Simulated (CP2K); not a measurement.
Band structure of FeS2 (Pnnm, 6 atoms in the cell).

```
FeS2
1.0
    4.50572     0.00000     0.00000
    0.00000     5.49421     0.00000
    0.00000     0.00000     3.43884
Fe S
2 4
Direct
  0.50000   0.50000   0.50000
  0.00000   0.00000   0.00000
  0.29959   0.87818   0.50000
  0.70041   0.12182   0.50000
  0.79959   0.62182   0.00000
  0.20041   0.37818   0.00000
```

Level of theory: PBE, GPW, DZVP-MOLOPT-SR-GTH basis, GTH-PBE potentials (GTH_POTENTIALS) run with CP2K.

Settings: CUTOFF = 600 Ry; REL_CUTOFF = 60 Ry; KPOINTS/SCHEME = MONKHORST-PACK 4 3 5; GAMMA_CENTERED = T; XC_FUNCTIONAL = PBE; Fe/BASIS_SET = DZVP-MOLOPT-SR-GTH-q16; Fe/POTENTIAL = GTH-PBE-q16; S/BASIS_SET = DZVP-MOLOPT-SR-GTH-q6; S/POTENTIAL = GTH-PBE-q6; METHOD = GPW; EPS_DEFAULT = 1e-10; EXTRAPOLATION = USE_GUESS; NGRIDS = 5; SCF_GUESS = ATOMIC.

The starting cell comes from a database of computed structures (which also holds hypothetical and non-ambient phases and stackings), without a prior relaxation at this level. Its lattice was rescaled by a random factor within 2.5 % of one. Values carry the incompleteness of an atom-centred basis.

**Question.** Predict the gap along the standard path and the places of the band edges.

**Answer.** The gap along the path is 0.78 eV, from a point between Y and Γ to U; the smallest direct gap on it is 1.06 eV.

Levels in eV from the top of the valence band on the SCF mesh, bands 25 to 29:
```json
[
 {"point": "Γ", "25": "-0.84", "26": "-0.65", "27": "-0.61", "28": "-0.44", "29": "1.21"},
 {"point": "X", "25": "-0.79", "26": "-0.79", "27": "-0.32", "28": "-0.32", "29": "1.38"},
 {"point": "S", "25": "-0.66", "26": "-0.66", "27": "-0.26", "28": "-0.26", "29": "1.44"},
 {"point": "Y", "25": "-0.57", "26": "-0.57", "27": "-0.07", "28": "-0.07", "29": "1.70"},
 {"point": "Z", "25": "-0.72", "26": "-0.72", "27": "-0.27", "28": "-0.27", "29": "1.11"},
 {"point": "U", "25": "-1.23", "26": "-1.23", "27": "-0.29", "28": "-0.29", "29": "0.81"},
 {"point": "R", "25": "-0.50", "26": "-0.50", "27": "-0.28", "28": "-0.28", "29": "1.59"},
 {"point": "T", "25": "-0.97", "26": "-0.97", "27": "-0.76", "28": "-0.76", "29": "1.26"}
]
```

Higher empty bands are left out: an atom-centred basis made for the valence describes them poorly.
